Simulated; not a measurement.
wurtzite AlP, (11-20) cell, strained to ZnSe (AlP held in this type, which need not be the stable form; held in plane at the lattice of ZnSe): strain +4.11 and +4.15 % in plane, -2.16 % along the normal after relaxing.

```xyz
8
Lattice="7.0103 0.0000 0.0000 0.0000 6.6466 0.0000 0.0000 0.0000 3.8039" Properties=species:S:1:pos:R:3 pbc="T T T"
Al     0.0052     0.0149     0.0000
P     -0.0447     2.4842     0.0000
Al     4.6684     3.3383     0.0000
P      4.7182     5.8075     0.0000
Al     3.5103     0.0149     1.9020
P      3.4605     2.4842     1.9020
Al     1.1632     3.3383     1.9020
P      1.2131     5.8075     1.9020
```

Methods: PBE (plane waves to 420 eV, PAW); HSE06 (plane waves to 420 eV, PAW); HSE06 with spin-orbit coupling (plane waves to 420 eV, PAW). Geometries and values that name no level are of the first. Values not marked SOC have no spin–orbit coupling; PBE gaps are too small against experiment. Its k-point mesh 3×3×5, Fermi–Dirac width 0.01 eV. HSE06 ran on meshes of its own (3×3×5); its edges and gaps are taken over the mesh and over extra points off it, mostly where PBE has its edges.

All levels ran on one geometry.

```
level       mesh  gap (eV)  valence edge over the mean potential (eV)  conduction edge (eV)
---------  -----  --------  -----------------------------------------  --------------------
HSE06      3×3×5      2.34                                       2.16                  4.50
HSE06+SOC  3×3×5      2.34                                       2.16                  4.50
```
